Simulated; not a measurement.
A structure of Li(Nb,Sb)O3 alloy cell Li8NbO24Sb7 (LiNbO3 type start) off equilibrium:

```
CELL_PARAMETERS angstrom
      0.00000    -5.98763    -4.61529
     -5.18544     2.99381    -4.61529
      5.18544     2.99381    -4.61529
ATOMIC_POSITIONS crystal
  Li 0.77594 0.77109 0.27152
  Li 0.77152 0.27594 0.77109
  Li 0.27740 0.77740 0.77740
  Li 0.27109 0.27152 0.27594
  Li 0.27654 0.27686 0.77648
  Li 0.27648 0.77654 0.27686
  Li 0.77841 0.27841 0.27841
  Li 0.77686 0.77648 0.77654
  Sb 0.49212 0.49243 0.99237
  Sb 0.49237 0.99211 0.49243
  Nb 0.99345 0.49345 0.49345
  Sb 0.99243 0.99237 0.99211
  Sb 0.99197 0.99222 0.49209
  Sb 0.99209 0.49197 0.99222
  Sb 0.49251 0.99251 0.99251
  Sb 0.49222 0.49209 0.49197
  O  0.73979 0.04768 0.41395
  O  0.73979 0.54490 0.91089
  O  0.24024 0.04605 0.91199
  O  0.24010 0.54362 0.42040
  O  0.92040 0.74010 0.54363
  O  0.91395 0.23979 0.04767
  O  0.41199 0.74024 0.04605
  O  0.41089 0.23979 0.54490
  O  0.04490 0.91089 0.23979
  O  0.04363 0.42040 0.74010
  O  0.54605 0.91199 0.74024
  O  0.54767 0.41395 0.23979
  O  0.04406 0.23795 0.41790
  O  0.04459 0.74035 0.91046
  O  0.54540 0.23988 0.91188
  O  0.54858 0.74000 0.41298
  O  0.24035 0.91046 0.54459
  O  0.24000 0.41298 0.04858
  O  0.73988 0.91188 0.04540
  O  0.73795 0.41790 0.54406
  O  0.91298 0.04858 0.74000
  O  0.91790 0.54406 0.23795
  O  0.41188 0.04540 0.23988
  O  0.41046 0.54459 0.74035
```

Calculation: PBE (plane waves to 420 eV, PAW). Spin–orbit coupling is left out; the runs are not spin-polarised. Its k-point mesh 3×3×3, Fermi–Dirac width 0.01 eV.

Question: What forces act on the atoms (eV/Å, in the order given), and what is the pressure?

Answer: 
```
atom      Fx      Fy      Fz
----  ------  ------  ------
Li1    0.004  -0.013  -0.045
Li2   -0.013   0.003  -0.045
Li3    0.000   0.000   0.033
Li4    0.009   0.010  -0.045
Li5   -0.011  -0.021  -0.010
Li6   -0.012   0.020  -0.010
Li7    0.000   0.000   0.004
Li8    0.024   0.001  -0.010
Sb9    0.019  -0.040   0.181
Sb10  -0.044   0.003   0.181
Nb11   0.000   0.000   0.073
Sb12   0.025   0.037   0.181
Sb13  -0.116  -0.031   0.090
Sb14   0.031   0.116   0.090
Sb15   0.000   0.000   0.199
Sb16   0.085  -0.085   0.090
O17   -0.067  -0.071  -0.041
O18   -0.060  -0.049  -0.005
O19   -0.045  -0.078  -0.043
O20    0.036   0.346   0.228
O21    0.281  -0.204   0.228
O22   -0.028   0.093  -0.041
O23   -0.045   0.078  -0.043
O24   -0.012   0.077  -0.005
O25    0.073  -0.028  -0.005
O26   -0.318  -0.141   0.228
O27    0.090   0.000  -0.043
O28    0.095  -0.022  -0.041
O29   -0.228   0.181  -0.269
O30   -0.075  -0.004  -0.071
O31   -0.099   0.017  -0.057
O32   -0.091   0.062  -0.061
O33    0.041  -0.063  -0.071
O34   -0.008  -0.109  -0.061
O35    0.035  -0.094  -0.057
O36   -0.042  -0.288  -0.269
O37    0.099   0.047  -0.061
O38    0.271   0.107  -0.269
O39    0.064   0.077  -0.057
O40    0.034   0.067  -0.071
```

Pressure: -0.77 GPa.
